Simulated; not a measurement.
**A computed series for FeS2: pressure series**

Take FeS₂ (space group Pa-3, No. 205; a = 5.4035 Å; non-magnetic) as the base.

Cell and atoms are relaxed at each pressure.

Computed with plane-wave PAW DFT at the PBE level (unnamed code 420 eV), no spin-orbit coupling, earlier PAW set.

| change | density | shortest interatomic distance | band gap |
|---|---|---|---|
| base | 5.05 g/cm³ | 2.197 Å | 0.39 eV |
| pressure −2 GPa | 4.99 g/cm³ | 2.204 Å | 0.40 eV |
| pressure −1 GPa | 5.02 g/cm³ | 2.201 Å | 0.40 eV |
| pressure 0.3 GPa | 5.06 g/cm³ | 2.196 Å | 0.39 eV |
| pressure 0.7 GPa | 5.07 g/cm³ | 2.195 Å | 0.38 eV |
| pressure 1.5 GPa | 5.10 g/cm³ | 2.192 Å | 0.38 eV |
| pressure 3 GPa | 5.14 g/cm³ | 2.187 Å | 0.37 eV |
| pressure 5 GPa | 5.20 g/cm³ | 2.181 Å | 0.35 eV |
| pressure 7.5 GPa | 5.27 g/cm³ | 2.173 Å | 0.34 eV |
| pressure 10 GPa | 5.34 g/cm³ | 2.166 Å | 0.32 eV |

Load acts through the strain it causes; cell and atoms are relaxed under it. Stability against distortions was not tested. No other phases were tried under pressure. Seeded moments were not kept for the base. All final runs are without spin polarisation.
